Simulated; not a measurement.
We consider Ge₂Sb₂Te₅ (P-3m1, No. 164, 9 atoms in the cell; start mp-3534), described by PBE0 (plane waves, PAW).

Settings: plane-wave cutoff 460 eV, 6×6×2 k mesh (along the axes of the cell as run), Fermi–Dirac smearing 0.01 eV, scalar-relativistic PAW data made under PBE.

Cell (relaxed with PBEsol):

```cif
data_Ge2Sb2Te5
_chemical_formula_sum 'Ge2 Sb2 Te5'
_space_group_name_H-M_alt 'P 1'
_space_group_IT_number 1
_cell_length_a 4.20212
_cell_length_b 4.20212
_cell_length_c 17.10966
_cell_angle_alpha 90.000
_cell_angle_beta 90.000
_cell_angle_gamma 120.000
loop_
_space_group_symop_operation_xyz
  'x, y, z'
loop_
_atom_site_label
_atom_site_type_symbol
_atom_site_fract_x
_atom_site_fract_y
_atom_site_fract_z
_atom_site_occupancy
Ge1 Ge 0.00000 0.00000 0.33811 1
Ge2 Ge 0.00000 0.00000 0.66189 1
Sb1 Sb 0.33333 0.66667 0.11671 1
Sb2 Sb 0.66667 0.33333 0.88329 1
Te1 Te 0.00000 0.00000 0.00000 1
Te2 Te 0.33333 0.66667 0.78110 1
Te3 Te 0.66667 0.33333 0.21890 1
Te4 Te 0.33333 0.66667 0.42069 1
Te5 Te 0.66667 0.33333 0.57931 1
```

Question: Give the computed band gap.

Answer: 
- band gap: 0.33 eV (direct at Γ, on the SCF k mesh only; not checked on a denser mesh, which can change so small a hybrid gap, and band edges between the mesh points could make it smaller)

Note: cell and atoms aren't relaxed at this level (largest force component 0.41 eV/Å, pressure 1.1 GPa).

Spin–orbit coupling is not included; with these elements it can move the gap by several tenths of an eV or more.

It cost about 19 core-minutes (a rough figure) of CPU time.

A start named mp-… is a Materials Project structure, which need not be a measured phase.
